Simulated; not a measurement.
System: NiAs-type NiAs. Method: RPBE (PAW).

Settings: plane-wave cutoff 520 eV, 18×18×12 k mesh (along the axes of the cell as run), Fermi–Dirac smearing 0.05 eV, no spin polarisation, scalar-relativistic PAW data made under PBE.

Energies at three volumes about the minimum:

```json
[
 {"V (Å³/atom)": "14.589", "E − E_lowest (meV/atom)": "2.38"},
 {"V (Å³/atom)": "14.887", "E − E_lowest (meV/atom)": "0.00"},
 {"V (Å³/atom)": "15.184", "E − E_lowest (meV/atom)": "2.18"}
]
```

Question: Fit a parabola by hand: where is the minimum, and what is the bulk modulus?

Answer: Slopes: (0.00 − 2.38)/(14.887 − 14.589) = -7.987 and (2.18 − 0.00)/(15.184 − 14.887) = 7.340 meV/Å³. Curvature E″ = 2 × (7.340 − (-7.987))/(15.184 − 14.589) = 51.519 meV/Å⁶. From the middle of the first interval, the slope vanishes at V0 = 14.7380 − (-7.987)/51.519 = 14.893 Å³/atom. B = V0 E″ = 14.893 × 51.519 meV/Å³ × 0.1602 GPa per meV/Å³ = 123 GPa. The full Birch–Murnaghan fit to all volumes gives V0 = 14.887 Å³/atom and B0 = 123 GPa.

Shape and atoms are relaxed at each volume.

Note: the bulk modulus comes from volumes at which shape and atoms were relaxed.

The program is a first-principles code.
